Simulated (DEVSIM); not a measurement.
## abrupt CdTe p-n junction

Device: abrupt CdTe p-n junction, at 350 K.

| layer (left to right) | material | thickness (μm) | Nd (cm⁻³) | Na (cm⁻³) | τn (s) | τp (s) |
|---|---|---|---|---|---|---|
| 1 | CdTe | 13.0 | - | 3.2e15 | 7.7e-9 | 7.7e-9 |
| 2 | CdTe | 0.300 | 2.3e17 | - | 7.7e-9 | 7.7e-9 |

Left contact: ohmic. Right contact: ohmic. Voltage is applied to the left contact. Recombination: SRH at mid-gap, radiative. Mobility is μmin + (μ − μmin)/(1 + (N/Nref)^α).

This is a model device: material constants are rounded textbook-type values typed into the input, and sizes, dopings and lifetimes were drawn at random. Values at 300 K; Nc and Nv go as T^1.5, mobilities as T to minus their exponent, the gap by Varshni's rule with the affinity fixed.

| parameter | CdTe |
|---|---|
| gap (eV) | 1.5 |
| affinity (eV) | 4.28 |
| permittivity | 10.2 |
| Nc (cm⁻³) | 8e17 |
| Nv (cm⁻³) | 1.8e19 |
| μn (cm²/Vs) | 1000 |
| μp (cm²/Vs) | 80 |
| μn,min | 100 |
| μp,min | 10 |
| Nref,n | 1e17 |
| Nref,p | 1e17 |
| αn | 0.6 |
| αp | 0.6 |
| T exponent of μn | 1.7 |
| T exponent of μp | 1.5 |
| B (cm³/s) | 1e-10 |
| Varshni α (eV/K) | 0.00031 |
| Varshni β (K) | 108 |

Model (solved in DEVSIM): 1D drift-diffusion, Boltzmann statistics, complete ionisation; no tunnelling, impact ionisation, image-force lowering or self-heating.

* **Potential step across the device at zero bias**: 1.173 V
* **Largest field in the device at zero bias**: 42000 V/cm
* **Dark forward voltage at 1 A/cm²**: 0.972 V
* **Dark forward voltage at 100 A/cm²**: 1.765 V

Dark reverse current:

```csv
V (V),J (A/cm²)
-0.40,-1.6e-8
-1.00,-3.2e-8
-2.00,-5.4e-8
-3.00,-7.1e-8
-4.00,-8.6e-8
-6.00,-1.1e-7
-8.00,-1.3e-7
-10.00,-1.5e-7
-13.00,-1.8e-7
-16.00,-2.0e-7
-20.00,-2.3e-7
```

Dark forward current:

(V (V), J (A/cm²)): (0.05, 6.1e-9); (0.15, 5.0e-8); (0.25, 2.9e-7); (0.35, 1.7e-6); (0.45, 9.7e-6); (0.55, 5.9e-5); (0.65, 0.00040); (0.75, 0.0038); (0.85, 0.055); (0.95, 0.69); (1.05, 3.0); (1.15, 7.2); (1.25, 14); (1.35, 23); (1.45, 35); (1.55, 51); (1.65, 71); (1.75, 96); (1.85, 130); (1.95, 160)
